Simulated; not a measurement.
Worked calculations on one periodic cell of amorphous B$_{24}$O$_{36}$: B24O36, 60 atoms, volume 729.7 Å³, made by a melt-quench on the CHGNet potential and relaxed with DFT. O atoms were pushed apart under 1.9 Å during the dynamics, to hinder bonds among them. It is a model cell: composition and starting density were chosen by hand, and all elements were melted together. Cycles of charging were run to anneal it. Level of theory: PBE, scalar-relativistic without spin-orbit coupling (plane waves to 420 eV, PAW). Sampling: a 2×2×2 Γ-centred mesh; Fermi-Dirac width 0.02 eV; no spin polarisation. Its volume was held where the quench left it, its shape was free, and it stands at a mean pressure of 1.7 GPa with stress components up to 1.7 GPa; the relaxation ran on the zone centre alone. Its density went from a set 1.90 to 1.90 g/cm³. The cell is small and was quenched far faster than a real film, so it is one sample of the glass.

### Question
Count formal charges (B +3, O -2). What does the count lead one to expect at the Fermi level, and what does the calculation give?

### Answer
24 × (+3) + 36 × (-2) = 0. The charges balance, so the anion-derived valence states can be full and a gap can open. On this mesh the highest filled and lowest empty level lie 5.79 eV apart, the PBE gap of this cell, with a localised state at one edge or both.

Four energies for an added electron at PBE on the zone centre alone (charged cells in a uniform background, spin-polarised): neutral at the neutral geometry -24220.039 eV; charged at the neutral geometry -24213.817 eV; charged and relaxed -24214.195 eV; neutral at the charged geometry -24217.697 eV.

### Question
Find the two relaxation energies and their sum, the reorganisation energy.

### Answer
On charging: -24213.817 − (-24214.195) = 0.378 eV. On discharging: -24217.697 − (-24220.039) = 2.342 eV. The sum is 2.720 eV. The carrier's level spreads over 7 of the 60 atoms' worth, so it counts as partly localised, most on one B atom with neighbours O 1.36 Å, O 1.37 Å, O 1.38 Å (neutral geometry). The values are uncorrected: the image energy of a point charge in this cell, 2.84 × 14.40 / (2 × 9.0) = 2.3 eV before screening, is screened by electrons alone at the fixed geometry and by ions too after relaxing, and the carrier can be spread before it relaxes, so the relaxation energy on charging can be off by up to that value times 1/ε∞. The one on discharging compares two neutral cells, so no image energy enters it directly. As ε∞ is low in this glass, that bound is larger than the relaxation energy on charging. PBE's self-interaction favours spread-out carriers, so a hybrid can localise more.

Four energies for a hole at PBE on the zone centre alone (charged cells in a uniform background, spin-polarised): neutral at the neutral geometry -24220.039 eV; charged at the neutral geometry -24220.337 eV; charged and relaxed -24220.437 eV; neutral at the charged geometry -24219.918 eV.

### Question
Find the two relaxation energies and their sum, the reorganisation energy.

### Answer
On charging: -24220.337 − (-24220.437) = 0.100 eV. On discharging: -24219.918 − (-24220.039) = 0.121 eV. The sum is 0.221 eV. The carrier's level spreads over 20 of the 60 atoms' worth, more than a fifth of the atoms or a third of the atoms of its main element (six at least), and the sum is small, so it counts as a band carrier, whose relaxation energy shrinks as the cell grows. PBE's self-interaction favours spread-out carriers, so a hybrid can localise more.
